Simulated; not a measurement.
Take MoSe₂ in the 2H-MoS2 type structure (space group P6_3/mmc, No. 194; layered, stacked along the Cartesian z axis) as the base.

```
MoSe2
1.0
    3.22780     0.00000     0.00000
   -1.61390     2.79535     0.00000
    0.00000     0.00000    12.34694
Mo Se
2 4
Cartesian
  0.00000   1.86357   3.08674
  1.61390   0.93178   9.26021
  0.00000   1.86357   7.58972
  1.61390   0.93178   1.41625
  1.61390   0.93178   4.75722
  0.00000   1.86357  10.93069
```

Levels (PAW): PBEsol-D3(BJ) (420 eV, spin-orbit coupling left out); r2SCAN (500 eV, no spin-orbit coupling).

Its gap is 0.54 eV with PBEsol-D3(BJ) and 0.69 eV with r2SCAN.

It is then changed as follows: the layers are restacked (one layer a cell, next layer not shifted, start P-6m2; a/√3 is a third of the long diagonal of a hexagonal layer's cell, and shifts in brackets are in units of the in-plane vectors) and relaxed.

With PBEsol-D3(BJ) the gap becomes 1.05 eV.

Question: If the r2SCAN correction stayed the same, what would the r2SCAN gap be, and what does the r2SCAN run give?

Answer: A rigid correction of +0.15 eV gives 1.20 eV. The r2SCAN run gives 1.20 eV, so the two effects roughly add.

Single points use the geometry relaxed with PBEsol-D3(BJ). No phonon test of stability was made.
